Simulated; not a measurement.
## P under a change: P → As

Base system: P (space group R-3m, No. 166; a = 3.4408 Å, c = 8.7853 Å (hexagonal axes); a cell from a computed database, its experimental status unchecked).

Now apply this change: As takes the place of P on all its sites, then cell and atoms are relaxed.

Method: PBEsol (PAW; 420 eV plane waves; spin-orbit coupling left out). Γ-centred 11×11×11 mesh, Fermi–Dirac width 0.05 eV, for the changed cell.

The density increases by 2.54 g/cm³ (3.43 g/cm³ → 5.97 g/cm³) and the lattice parameter a grows by 0.341 Å, from 3.441 Å to 3.782 Å. The c/a ratio grows by 0.118 (2.553 → 2.671) and the shortest interatomic distance increases by 0.221 Å to 2.532 Å. The band gap is still zero.

Whether these cells are dynamically stable was not tested. This is not the structure that P has at room temperature and ambient pressure.
